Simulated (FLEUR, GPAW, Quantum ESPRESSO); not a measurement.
# EuTiO3 (Pm-3m, 5 atoms in the cell) computed with different codes at matched settings

Self-consistent single point.

```xyz
5
Lattice="3.8274 0.0000 0.0000 0.0000 3.8274 0.0000 0.0000 0.0000 3.8274" Properties=species:S:1:pos:R:3 pbc="T T T"
Eu     0.0000     0.0000     0.0000
Ti     1.9137     1.9137     1.9137
O      0.0000     1.9137     1.9137
O      1.9137     0.0000     1.9137
O      1.9137     1.9137     0.0000
```
Moments meant for the start (each program seeds them in its own way; μB, in the order of the atoms Eu Ti O O O): 7.0 0.0 0.0 0.0 0.0.

All programs got the same cell, k-point mesh and kind of occupations, and the same starting moments (in FLEUR's words: jspins = 2; fermiSmearingEnergy = 0.00367493 Htr; mesh (inpgen div1-3) = 9 9 9); potentials, basis and cutoffs are each program's usual ones.

| code | model | size of the net moment (μB/atom) | cutoff |
|---|---|---|---|
| FLEUR | LDA (Perdew-Zunger), all-electron FLAPW (FLEUR), scalar-relativistic valence | 1.36 | Kmax 4.7 1/bohr |
| Quantum ESPRESSO | LDA (PZ), SSSP 1.1.2 efficiency (PBE) pseudopotentials | 1.36 | 55 Ry |
| GPAW | LDA (Perdew-Wang 92), GPAW PAW datasets LDA (gpaw-data 1.0.1) | 1.36 | 900 eV |

The spread over the programs that give each value: size of the net moment within 0.01 μB/atom.

The starting cell comes from a database of computed structures (which also holds hypothetical and non-ambient phases and stackings), without a prior relaxation at this level. Its lattice was rescaled by a random factor within 2.5 % of one. On FLEUR's run: Spin-orbit coupling is off. With one magnetic atom in the cell only a parallel order is possible. With U or open f shells several self-consistent states can exist. The f electrons are in the valence without U or exact exchange, which can misplace them near the Fermi level. Spin-orbit terms, which matter for f shells, are left out. Values depend on the basis (sphere radii, cutoffs, local orbitals), which need not be converged.

Problem. The net moments agree closely. What could still cause small differences between the programs, and what cannot be compared?

Solution. Small differences can come from the potentials, where these differ, and from what each basis and cutoff leave unconverged. The zero of total energies and Fermi levels follows the potentials and each program's conventions, so they are not compared here. FLEUR treats all electrons, but the usual bases taken here (sphere radii, linearisation, local orbitals, empty states) were not tested for convergence, so the values are no reference for the others. Site moments depend on each program's spheres or projections; the total moment of the cell does not.

Left out of this page: unnamed code (with a known weakness of the program).
